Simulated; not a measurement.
Take BeSe in the zinc blende structure (space group F-43m, No. 216; a = 5.1776 Å) as the base. Axes: x, y, z lie along the cube axes.

Structures relaxed with PBE/PAW, no SOC.

Base:

Simulated powder pattern, Cu Kα1, λ = 1.54056 Å (kinematic, ideal powder, no thermal factors, no anomalous dispersion; the 14 strongest lines at most, above 2 %, up to 2θ = 90°):

| 2θ (°) | I/Imax (%) | hkl |
|---|---|---|
| 29.87 | 100 | (111) |
| 34.62 | 42 | (200) |
| 49.77 | 40 | (220) |
| 59.13 | 42 | (311) |
| 62.04 | 10 | (222) |
| 73.04 | 6.4 | (400) |
| 80.85 | 17 | (331) |
| 83.42 | 13 | (420) |

After one change:

Simulated powder pattern, Cu Kα1, λ = 1.54056 Å (kinematic, ideal powder, no thermal factors, no anomalous dispersion; the 14 strongest lines at most, above 2 %, up to 2θ = 90°):

```tsv
2θ (°)	I/Imax (%)
29.81	34
29.97	100
34.70	57
49.79	27
49.99	27
59.12	14
59.30	28
59.39	14
62.29	10
73.23	8.5
80.77	5.7
81.26	11
83.49	9.0
83.81	8.9
```

### Question
Which change produced these results?
A. biaxial strain −1.67 %, plane normal [111], relaxed out of plane
B. biaxial strain +2.08 %, plane normal [111], relaxed out of plane
C. biaxial strain −0.42 %, plane normal [111], relaxed out of plane
D. biaxial strain +1.25 %, plane normal [111], relaxed out of plane

### Answer
C, biaxial strain −0.42 %, plane normal [111], relaxed out of plane. Its volume per atom is 17.23 Å³ against 17.35 Å³, and its space group is R3m (No. 160).

Whether these cells are dynamically stable was not tested.
